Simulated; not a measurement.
zinc blende GaP, (001) cell, strained to GaAs -3.0% (held in plane at the lattice of GaAs strained by -3 %): strain +1.25 and +1.25 % in plane, -1.05 % along the normal after relaxing.

```yaml
crystal:
  lattice:
    - [3.94224, 0.00000, 0.00000]
    - [0.00000, 3.94224, 0.00000]
    - [0.00000, 0.00000, 5.44841]
  atoms:
    - { symbol: Ga, position: [0.00000, 0.00000, 0.00000] }
    - { symbol: P, position: [0.50000, 0.00000, 0.25000] }
    - { symbol: Ga, position: [0.50000, 0.50000, 0.50000] }
    - { symbol: P, position: [0.00000, 0.50000, 0.75000] }
```

Values marked by level come from PBE (plane waves to 420 eV, PAW); r2SCAN (plane waves to 500 eV, PAW); PBE with spin-orbit coupling (plane waves to 420 eV, PAW); HSE06 (plane waves to 420 eV, PAW); HSE06 with spin-orbit coupling (plane waves to 420 eV, PAW). Geometries and values that name no level are of the first. Values not marked SOC have no spin–orbit coupling; PBE gaps are too small against experiment. Its k-point mesh 8×8×6, Fermi–Dirac width 0.01 eV. HSE06 ran on meshes of its own (5×5×4, 4×4×3); its edges and gaps are taken over the mesh and over extra points off it, mostly where PBE has its edges.

All levels ran on one geometry.

| level | mesh | gap (eV) | valence edge over the mean potential (eV) | conduction edge (eV) |
|---|---|---|---|---|
| PBE | 8×8×6 | 1.38 | 3.31 | 4.69 |
| r2SCAN | 8×8×6 | 1.69 | 3.13 | 4.82 |
| HSE06 | 5×5×4 | [?] | [?] | [?] |
| PBE+SOC | 8×8×6 | 1.37 | 3.32 | 4.69 |
| HSE06+SOC | 4×4×3 | [?] | [?] | [?] |

**Question.** Complete the blanks.

**Answer.** 
- HSE06, gap (eV): 2.17
- HSE06, valence edge over the mean potential (eV): 2.89
- HSE06, conduction edge (eV): 5.06
- HSE06+SOC, gap (eV): 2.18
- HSE06+SOC, valence edge over the mean potential (eV): 2.91
- HSE06+SOC, conduction edge (eV): 5.09
